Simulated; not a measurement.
**K3Sb: strain along the normal**

K3Sb (P6_3/mmc, 41.814 Å³/atom and stress up to 0.01 GPa in the relaxed cell, c along z) under an equal strain ε in the (0001) plane with the normal axis free, as in a coherent film. PBEsol in a plane-wave DFT program (PAW, default set), 420 eV, 9×9×5 Γ-centred mesh, Fermi-Dirac smearing 0.05 eV; ions are relaxed, or left where forces stay under 0.02 eV/Å, within the symmetry of each cell.

Here s stands for strain and y for normal strain.

```csv
strain (%),normal strain (%)
-1.50,0.44
-0.75,0.21
0.00,0.00
0.75,-0.19
1.50,-0.36
3.00,?
```

Problem. Fit y against s with a straight line, and predict the withheld value at s = 3.00.

Solution. Means: s 0, y 0.020. About the means, the sum of products is -1.5000 and the sum of squares of s is 5.6250; the slope is their ratio. Least squares gives y = 0.020 - 0.2667·s. Residuals (row less fit): 0.020, -0.010, -0.020, -0.010, 0.020; standard error 0.022 (degrees of freedom: 3). The slope, -0.267 ± 0.009, is the elastic response of the normal axis, −2C13/C33. At the withheld row, y = 0.020 - 0.2667 × 3.00 = -0.780%. The calculation gives -0.69%, 0.090% above the prediction (8.0 % of the range of y with the withheld value included). The row lies outside the fitted rows, so this is an extrapolation. From the scatter of the fitted rows alone, a prediction at this place has a standard error of 0.036%, so the miss is 2.5 times that.

A polynomial of degree 2 through the 8 other runs of the series gives -0.67 there, so most of the miss is curvature that the fit leaves out. The start is a measured cell from the literature; how it stands against other phases or cation orders wasn't checked. Spin-orbit coupling is left out, which can shift these values for the heavy elements here. Rows are the converged runs of the series near zero and its far end; series whose fitted rows scatter by over a few per cent of the range, as at a crossing or softening among them, aren't shown in this form, nor equations of state whose B0' disagrees with the runs' pressures. Most that stay on the fit to the last digits aren't either.
